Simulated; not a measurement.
Consider a 24-atom cell of (Hf,Ti)O2 started in the polar orthorhombic (Pca2_1) structure, site fractions Hf 0.250, Ti 0.750, short-range order 0.00 among the nearest mixed sites of the first mixed sublattice (0 is random, a negative value favours unlike neighbours), space group Pc at the end. Its start for PBE, already relaxed from that structure with the CHGNet potential, which left the metal atoms with six oxygen neighbours instead of the type's seven:

```
CELL_PARAMETERS angstrom
      5.63221     0.00000     0.02571
      0.00000     9.39884     0.00000
      0.01738     0.00000     4.99893
ATOMIC_POSITIONS crystal
  Ti 0.55890 0.37993 0.29662
  Ti 0.58017 0.87256 0.29086
  Hf 0.92629 0.37882 0.79745
  Ti 0.92553 0.87020 0.78614
  Hf 0.42630 0.12118 0.79745
  Ti 0.42553 0.62980 0.78614
  Ti 0.05890 0.12007 0.29662
  Ti 0.08017 0.62744 0.29086
  O  0.87059 0.49505 0.14573
  O  0.86651 0.98811 0.11634
  O  0.62777 0.49107 0.62622
  O  0.64301 0.97871 0.61633
  O  0.12777 0.00893 0.62622
  O  0.14301 0.52129 0.61633
  O  0.37059 0.00495 0.14573
  O  0.36651 0.51189 0.11634
  O  0.35729 0.24761 0.46313
  O  0.38069 0.73878 0.45916
  O  0.13169 0.23000 0.98020
  O  0.13154 0.74029 0.95781
  O  0.63169 0.27000 0.98020
  O  0.63154 0.75971 0.95781
  O  0.85729 0.25239 0.46313
  O  0.88069 0.76122 0.45916
```

Levels used, each named beside its values: PBE (plane waves to 420 eV, PAW); HSE06 (plane waves to 420 eV, PAW). Geometries and values that name no level are of the first. Scalar-relativistic, without spin–orbit coupling; the runs are not spin-polarised; PBE gaps are too small against experiment. Its k-point mesh 4×2×4, Fermi–Dirac width 0.01 eV. HSE06 ran on meshes of its own (3×2×3); its edges and gaps are taken over the mesh and over extra points off it, mostly where PBE has its edges.

Q: Predict the alloy's volume, bond lengths and gap.

A: 
```
Quantity                                                                                                                                                                                                                             Value
--------------------------------------------------------  --------------------------------------------------------------------------------------------------------------------------------------------------------------------------------
volume per atom                                                                                                                                                                                                                   11.00 Å³
O–Ti bonds (within 1.22 times the sum of covalent radii)                                                                                                                                      2.000 Å on average, from 1.856 to 2.232 (36)
Hf–O bonds (within 1.22 times the sum of covalent radii)                                                                                                                                      2.095 Å on average, from 2.030 to 2.171 (12)
check of the structure type                               not passed: over a tenth of the atoms count other neighbours than the ideal type within 1.2 times their shortest bond (scaled by covalent radii), so no mixing enthalpy is given
PBE gap over the mesh and listed points off it                                                                                                                                                                                     2.83 eV
HSE06 gap (3×2×3 mesh)                                                                                                                                                                                                             4.39 eV
```
